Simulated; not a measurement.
Structures of equal composition on the (100) surface of rock-salt TaC: a layer of W, one atom over each C; a layer of W, one atom over each Ta. The slabs share one bottom face, and each structure is named by its start. These are constructed structures in small cells; real faces may alloy, dewet or reconstruct in larger ones, and not all known structures of the face are among them. Slabs of about 14 Å with all that they carry, Fermi-Dirac smearing of 0.1 eV. Bottom of the slabs: a bare face, its two planes held. Relaxed from the named starts with such symmetry as they have, on meshes of like density; energies extrapolated to zero smearing; no spin-orbit coupling, no U. Spin-polarised runs, if any, are marked in brackets, and their order is one that fits the cell; the others ran without spin.

Host crystal: rock-salt TaC, a metal or without a clear band gap (PBE).

All values below come from PBE (plane waves to 420 eV, PAW).

Problem. Rank these by energy per 1x1 cell (lowest first), as PBE gives it.

Solution. a layer of W, one atom over each C (0.000 eV), a layer of W, one atom over each Ta (2.839 eV)
